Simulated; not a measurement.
Start from K2Se in the anti-fluorite structure (space group Fm-3m, No. 225).

```xyz
3
Lattice="0.0000 3.8048 3.8048 3.8048 0.0000 3.8048 3.8048 3.8048 0.0000" Properties=species:S:1:pos:R:3 pbc="T T T"
K      1.9024     1.9024     1.9024
K      5.7073     5.7073     5.7073
Se     0.0000     0.0000     0.0000
```

Cartesian axes are those of the cell as printed.

Calculations: PBEsol (PAW, no spin-orbit coupling).

Perturbation: the cell is compressed by 1.00 % along z with no lateral relaxation; the atoms relax in the strained cell.

**Question.** Predict the stress tensor and what it implies for the stiffness.

**Answer.** Stress of the strained cell less that of the base (GPa, compression positive):
```
   0.11    0.00    0.00
   0.00    0.11    0.00
   0.00    0.00    0.31
```

Then −Δσ_ii/ε with ε = -0.0100 gives relaxed-ion elastic constants: C33 ≈ 31 GPa.

Whether these cells are dynamically stable was not tested.
